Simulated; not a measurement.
## Point defect C on the N site in zinc-blende BN

The numbers are results of PBE, PAW (plane waves to 420 eV), not measurements. A 2×2×2 supercell of 64 sites was used; the energies come from a 2×2×2 shifted sampling of its zone. Site at the start: the N site. Energies of charged states are corrected for periodic images (point charge plus alignment at distant sites). Dielectric constants: PBE linear response of the host. Host gap at this level: 4.46 eV. Finite-size and sampling errors can reach tenths of an eV here. PBE underestimates the host's gap, which shifts levels and can delocalise carriers. Spin–orbit coupling is left out. Each state is the lowest found from its start.

Formation energies E_f are given with the Fermi level at the valence-band maximum. Chemical conditions: B-rich (Δμ(N) = -2.35 eV, Δμ(C) = -0.53 eV, bounded by B13C2 (R-3m); only phases computed here count, gases as isolated molecules at 0 K). Reference phases: C: graphite, N: N2 molecule in a box.

| charge | moment (μB) | largest move off a lattice site (Å) | image correction with alignment (eV) | E_f, B-rich (eV) | above the lowest spin state (eV) |
|---|---|---|---|---|---|
| +1† | not spin-polarised | 0.07 | 0.15 | – | 0.00 |
| +1* | 0.0 | 0.07 | – | – | 0.00 |
| 0† | fractional | 0.05 | 0.00 | 2.68 | 0.00 |
| −1 | not spin-polarised | 0.02 | 0.38 | 3.16 | 0.00 |

* At this level the hole of charge +1 isn't localised at the defect. Such a state is shallow or no state of the defect, and this cell gives it no level.

† Not settled in this cell, so no level is given: charge +1: carriers not clearly localised, level within 0.1 eV of a band edge or past it; charge 0: fractional moment, carriers not clearly localised. The formation energy of charge 0 belongs to this unsettled state and is only rough, so its difference from that of charge −1 is no reliable level.

Starting moments that weren't kept: charge +1 began with 2 μB and ended with 0.0.

Flagged in the runs: a doubtful potential alignment.
